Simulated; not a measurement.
By PBEsol, the system below comes out a metal.

Crystal: Co (P6_3/mmc, hcp (Mg type), 2 atoms a cell, 10.6 Å³ an atom, -6 GPa at this level); planes in its conventional cell. The ferromagnetic order is imposed.

These are PBEsol (plane waves, PAW) values and carry that method's errors.

G/A = (e²/h) × open channels of both spins per area, as a mean over 0.1 eV about the Fermi level, without spin-orbit coupling, for the cells as given.

```
plane  area (Å²)  G/A (10¹⁵ S/m²)
-----  ---------  ---------------
(001)        5.3              1.4
(110)       17.2              ___
(111)       18.0              ___
(100)        9.9              ___
```

Task: Complete the blanks.

Result: 
- (110), G/A (10¹⁵ S/m²): 1.1
- (111), G/A (10¹⁵ S/m²): 1.2
- (100), G/A (10¹⁵ S/m²): 1.1
